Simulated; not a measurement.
**ZnCu2SnS4, response to strain**

Consider ZnCu2SnS4 (space group I-4, No. 82; a = 5.468 Å, c = 10.935 Å). Axes: x, y, z lie along a, b, c of the conventional cell.

Strains are applied to the cell and any free atomic positions relax.

All numbers come from plane-wave PAW DFT at the PBE level (unnamed code 420 eV), scalar-relativistic without spin-orbit coupling.

Notes on the quantities. energy relative to the base: free energy F.

```tsv
variant	energy relative to the base	volume per atom
base	0 meV/atom	20.44 Å³
tensor shear ε_xz = +0.80 %	___	20.43 Å³
tensor shear ε_xz = +0.40 %	+0.2 meV/atom	20.44 Å³
tensor shear ε_xz = +1.20 %	+1.5 meV/atom	20.43 Å³
```

**Question.** Complete the table.

**Answer.** 
- tensor shear ε_xz = +0.80 %, energy relative to the base: +0.7 meV/atom

Whether these cells are dynamically stable was not tested. The final runs are not spin-polarised.
